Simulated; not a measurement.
# Response to strain in WSe2

The parent structure is WSe$_{2}$ in the 2H-MoS2 type structure (space group P6_3/mmc, No. 194; layered, stacked along the Cartesian z axis).

```xyz
6
Lattice="3.2995 0.0000 0.0000 -1.6498 2.8575 0.0000 0.0000 0.0000 13.1475" Properties=species:S:1:pos:R:3 pbc="T T T"
W      0.0000     1.9050     3.2869
W      1.6498     0.9525     9.8606
Se     0.0000     1.9050     8.1954
Se     1.6498     0.9525     1.6216
Se     1.6498     0.9525     4.9521
Se     0.0000     1.9050    11.5258
```

Cartesian axes are those of the cell as printed.

Strains are applied to the cell and any free atomic positions relax; under biaxial strain the out-of-plane vector relaxes too; under stress the whole cell relaxes.

Levels (PAW, earlier PAW set): r2SCAN+rVV10 (500 eV, spin-orbit coupling left out); HSE06 (420 eV, no spin-orbit coupling).

Band gaps by level, all at the geometries relaxed with r2SCAN+rVV10:

| case | r2SCAN+rVV10 | HSE06 |
|---|---|---|
| base | 1.12 eV | 1.50 eV |
| biaxial strain +2.46 %, plane normal [001], relaxed out of plane | 0.88 eV | 1.20 eV |
| uniaxial strain ε_xx = −1.62 % | 1.12 eV | 1.50 eV |
| uniaxial stress, 1 GPa compression along x | 1.12 eV | 1.50 eV |

Single points use the geometry relaxed with r2SCAN+rVV10. HSE06 gaps are upper bounds (no full band path). With W present, leaving out spin-orbit coupling can change the band edges. Beyond what the load breaks, stability against distortions was not tested.
